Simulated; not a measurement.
Subject: the energy of one form of Ge over another. The value is E(A) − E(B), in meV per atom.

A: Ge (P6₃/mmc), 8 atoms in the cell; this is a cell whose start was taken from, or built on, an entry of a structure database, and that this text hasn't matched to a measured one, k-point mesh 12×12×4 on the run's own vectors.
```
CELL_PARAMETERS angstrom
      4.06640     0.00000     0.00000
     -2.03320     3.52160     0.00000
      0.00000     0.00000    13.33668
ATOMIC_POSITIONS crystal
  Ge 0.00000 0.00000 0.59323
  Ge 0.00000 0.00000 0.40677
  Ge 0.00000 0.00000 0.09323
  Ge 0.00000 0.00000 0.90677
  Ge 0.33333 0.66667 0.34420
  Ge 0.66667 0.33333 0.65580
  Ge 0.66667 0.33333 0.84420
  Ge 0.33333 0.66667 0.15580
```

B: Ge (diamond, Fd-3m), 2 atoms in the cell, k-point mesh 10×10×10 on the run's own vectors.
```yaml
crystal:
  lattice:
    - [0.00000, 2.88099, 2.88099]
    - [2.88099, 0.00000, 2.88099]
    - [2.88099, 2.88099, 0.00000]
  atoms:
    - { symbol: Ge, position: [0.50000, 0.50000, 0.50000] }
    - { symbol: Ge, position: [0.75000, 0.75000, 0.75000] }
```

All numbers come from an electronic-structure code, plane waves with PAW, its PAW set soft_1, cutoff 420 eV. The structures are at rest with PBE; other levels are single points on them. HSE06 runs on coarser k-point meshes, mended by the PBE difference between the two meshes. Neutral cells; Fermi-Dirac smearing of at most 0.05 eV in the solids, energies taken to zero width. The lattices are those relaxed with PBE, so at other levels the solids can be strained, which adds to the spread. A dispersion term (D3(BJ), or D4 for r2SCAN) was computed beside these levels and is taken off wherever the name lacks it. No zero-point or thermal terms. The structures are the rest points that the relaxations reached, not proven lowest.

Give the value at the level HSE06.

8 meV/atom for A less B, so Ge (diamond, Fd-3m) (B) lies lower.

What do the other levels give, and how wide is the spread?


```tsv
Method	value (meV/atom)	less HSE06
PBE	7	-1
```

The levels shown span only 1 meV/atom, too little to tell them apart. The HSE06 value is also rough: the k-point mend to the energy of B alone is larger than the value itself, and on the coarser meshes without it A would come out slightly lower.
